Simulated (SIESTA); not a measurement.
```xyz
6
Lattice="3.1940 0.0000 0.0000 0.0000 3.1940 0.0000 0.0000 0.0000 20.4829" Properties=species:S:1:pos:R:3 pbc="T T T"
Si     1.5970     1.5970    13.4829
Si     0.0000     0.0000     7.0000
Mo     0.0000     0.0000    12.1941
Si     0.0000     0.0000     9.5775
Si     1.5970     1.5970    10.9053
Mo     1.5970     1.5970     8.2887
```

Computed with SIESTA with GGA PBE, numerical atomic orbitals DZP, PseudoDojo PBE standard norm-conserving potentials (rewritten from UPF to PSML).

The set-up and first iterations of a SIESTA log for a (001) slab of MoSi2 (cut from a parent of space group no. 139; 6 atoms in the cell):

```
reinit: Reading from file input.fdf

reinit: System Name: MoSi2
reinit: System Label: MoSi2

coor:   Atomic-coordinates input format  =     Cartesian coordinates
coor:                                          (in units of alat)

siesta: Atomic coordinates (Bohr) and species
siesta:      3.01785   3.01785  25.47902  1        1
siesta:      0.00000   0.00000  13.22807  1        2
siesta:      0.00000   0.00000  23.04350  2        3
siesta:      0.00000   0.00000  18.09890  1        4
siesta:      3.01785   3.01785  20.60805  1        5
siesta:      3.01785   3.01785  15.66337  2        6

siesta: System type = slab

initatomlists: Number of atoms, orbitals, and projectors:      6    90   108

siesta: ******************** Simulation parameters ****************************
redata: Spin configuration                          = none
redata: Time-Reversal Symmetry                      = T
redata: Number of Atomic Species                    =        2
   [... lines left out ...]
diag: Parallel block-size                           = 64
diag: Parallel distribution                         =     1 x     1
diag: Used triangular part                          = Lower
diag: Absolute tolerance                            =  0.100E-15
diag: Orthogonalization factor                      =  0.100E-05
diag: Memory factor                                 =  1.0000

superc: Internal auxiliary supercell:     5 x     5 x     1  =      25
superc: Number of atoms, orbitals, and projectors:    150   2250   2700

                        Single-point calculation

superc: Internal auxiliary supercell:     5 x     5 x     1  =      25
superc: Number of atoms, orbitals, and projectors:    150   2250   2700

outcell: Unit cell vectors (Ang):
        3.193950    0.000000    0.000000
        0.000000    3.193950    0.000000
        0.000000    0.000000   20.482914

outcell: Cell vector modules (Ang)   :    3.193950    3.193950   20.482914
outcell: Cell angles (23,13,12) (deg):     90.0000     90.0000     90.0000
outcell: Cell volume (Ang**3)        :    208.9527
new_DM -- step:     1
Initializing Density Matrix...

Attempting to read DM from file... Failed...
DM filled with atomic data:

InitMesh: MESH = 36 x 36 x 216 = 279936
InitMesh: Mesh cutoff (required, used) =   300.000   307.345 Ry

stepf: Methfessel-Paxton step function
       Using Hermite-Gauss polynomials of order  0
        iscf     Eharris(eV)        E_KS(eV)     FreeEng(eV)     dDmax    Ef(eV) dHmax(eV)
   scf:    1    -4193.863082    -4261.115896    -4261.135278  0.923055 -3.004171 22.131551
   scf:    2    -4236.836705    -4271.354807    -4271.354829  0.765976 -5.084554 17.765853
   scf:    3    -4284.007130    -4282.291629    -4282.307081  0.266064 -4.486490  1.972547
   scf:    4    -4282.626073    -4282.640627    -4282.659569  0.054736 -4.386584  2.383953
   scf:    5    -4280.253191    -4282.023791    -4282.039769  0.091185 -4.347963  5.243235
```

**Question.** How does the run end?

**Answer.** The run ended unconverged after 150 iterations: the total energy had settled, but the density matrix kept changing by more than the tolerance of 1.0E-05. It gives no final result for the task that was set. The log goes on:

```
   [... 141 lines left out ...]
   scf:  147    -4282.861701    -4282.861702    -4282.887614  0.000090 -4.371800  0.001986
   scf:  148    -4282.861701    -4282.861702    -4282.887614  0.000090 -4.371812  0.003453
   scf:  149    -4282.861699    -4282.861701    -4282.887614  0.000063 -4.371795  0.004186
   scf:  150    -4282.861702    -4282.861702    -4282.887614  0.000062 -4.371816  0.002012
SCF_NOT_CONV: SCF did not converge in maximum number of steps (required).
SCF_NOT_CONV: SCF did not converge in maximum number of steps (required).
Geom step, scf iteration, dDmax, dHmax:    0   150      0.000062     0.000148
Geom step, scf iteration, dDmax, dHmax:    0   150      0.000062     0.000148

ABNORMAL_TERMINATION
ABNORMAL_TERMINATION
Stopping Program from Node:    0
Stopping Program from Node:    0
```

The starting cell has typed, rounded lattice constants, without a prior relaxation at this level. The slab is cut from that crystal, and its faces are unrelaxed. Its lattice was rescaled by up to half a per cent. Values carry the incompleteness of an atom-centred basis.

The run was DFT, GGA PBE, numerical atomic orbitals DZP, PseudoDojo PBE standard norm-conserving potentials (rewritten from UPF to PSML). Main settings of its input:

XC.functional: GGA
XC.authors: PBE
potentials: PseudoDojo PBE standard
PAO.BasisSize: DZP
PAO.EnergyShift: 0.01 Ry
MeshCutoff: 300 Ry
kgrid.MonkhorstPack: 4 4 1
OccupationFunction: MP
OccupationMPOrder: 0
ElectronicTemperature: 100 meV
MaxSCFIterations: 150
SCF.Mixer.Method: Broyden
SCF.Mixer.Weight: 0.25
SCF.DM.Tolerance: 1.0E-05
